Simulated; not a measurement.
Unnamed-code run on Os (P-1, 2 atoms in the cell): self-consistent single point.

Level of theory: PBE, PAW files (plane waves; the unnamed code).

The change in words: lattice scaled by 0.98. Reference geometry:
```
Os
1.0
    2.74613     0.00000     0.00000
   -1.37306     2.37822     0.00000
    0.00000     0.00000     4.32631
Os
2
Direct
  0.32789   0.66029   0.25341
  0.67211   0.33971   0.74659
```

Reference input (self-consistent single point, DFT, PBE, plane waves, PAW files): basis.ecutwfc = 420 eV; kpoints.mp_grid.grid = 9 9 5; hamiltonian.xc = pbe; hamiltonian.pseudopotentials = {kind: paw} (the program's default PAW files); scf.occupations.method = fermi_dirac; scf.occupations.width = 0.1 eV. This run's input differs from it in these lines:

```diff
@@ -3,5 +3,5 @@
   lattice:
-    - [2.746130, 0.000000, 0.000000]
-    - [-1.373065, 2.378218, 0.000000]
-    - [0.000000, 0.000000, 4.326310]
+    - [2.691207, 0.000000, 0.000000]
+    - [-1.345604, 2.330654, 0.000000]
+    - [0.000000, 0.000000, 4.239784]
   atoms:
```

The program printed (abridged):

```
SCF iter   1: F=—  HF=-22771.954305 eV  |F-HF|=—  |Δ(HF+E_count)|=         —  Δρ=6.14e-2  dr2=8.09e-1  ethr=3.10e-3  ⟨swp⟩=5.0  Hψ=16227  notcnv=0
all-band conjugate gradients solve this SCF's bands
preconditioner: auto → none
SCF iter   2: F=—  HF=-22771.753930 eV  |F-HF|=—  |Δ(HF+E_count)|=   2.00e-1  Δρ=3.54e-2  dr2=2.57e-1  ethr=2.53e-3  ⟨swp⟩=2.0  Hψ=6357  notcnv=0
SCF iter   3: F=—  HF=-22771.676930 eV  |F-HF|=—  |Δ(HF+E_count)|=   7.70e-2  Δρ=1.96e-3  dr2=9.57e-4  ethr=8.02e-4  ⟨swp⟩=2.1  Hψ=6537  notcnv=0
SCF iter   4: F=—  HF=-22771.677424 eV  |F-HF|=—  |Δ(HF+E_count)|=   4.95e-4  Δρ=1.63e-3  dr2=2.49e-3  ethr=2.99e-6  ⟨swp⟩=2.0  Hψ=7092  notcnv=0
SCF iter   5: F=—  HF=-22771.676744 eV  |F-HF|=—  |Δ(HF+E_count)|=   6.80e-4  Δρ=1.78e-4  dr2=1.41e-5  ethr=2.99e-6  ⟨swp⟩=2.2  Hψ=6123  notcnv=0
SCF iter   6: F=—  HF=-22771.676747 eV  |F-HF|=—  |Δ(HF+E_count)|=   2.52e-6  Δρ=3.49e-5  dr2=1.02e-7  ethr=4.41e-8  ⟨swp⟩=2.0  Hψ=5709  notcnv=0
SCF iter   7: F=-22771.676747 eV  HF=-22771.676747 eV  |F-HF|=1.87e-9  |Δ(HF+E_count)|=   5.19e-8  Δρ=5.63e-6  dr2=4.90e-9  ethr=3.13e-10  ⟨swp⟩=5.0  Hψ=16059  notcnv=0
SCF 1 converged in 7 iterations: F = -22771.676747 eV  dr2 = 4.90e-9
Free energy (F): -22771.676747 eV
Internal energy: -22771.643640 eV  (E = F + TS)
E sigma→0 (E₀):  -22771.660193 eV
Entropy (-TS):   -0.033107 eV (-16.554 meV/atom)
Fermi energy:    27.797324 eV
--- Forces (eV/Å), atoms counted from 1 ---
  atom   1  Os     0.14132005     0.36121720    -0.70121994
  atom   2  Os    -0.14132005    -0.36121720     0.70121994
--- Stress (GPa, compression-positive) ---
       32.904494       0.388527      -0.088306
        0.388527      30.964832      -0.196868
       -0.088306      -0.196868      37.344399
  P = ⅓ Tr σ = 33.7379 GPa (337.379 kbar)
  The stress holds the Pulay correction. Without it, at fixed plane waves, as pw.x and ABINIT print it: P = 33.5749 GPa
```

The run converged in 7 iterations. Against the reference run the free energy rises by 94.8 meV/atom, the pressure goes from 4.47 to 33.74 GPa and the largest force goes from 0.624 to 0.801 eV/Å.

The starting cell comes from a database of computed structures (which also holds hypothetical and non-ambient phases and stackings), without a prior relaxation at this level. Its atoms were displaced at random from the sites of space group no. 194. For this run, on top of that: lattice scaled by 0.98. Spin polarisation is off. With a pressure of about 34 GPa the cell is away from its equilibrium volume at this level. The unnamed code's pressure includes its estimate of the finite-basis (Pulay) stress.

Keys are those of the unnamed code.
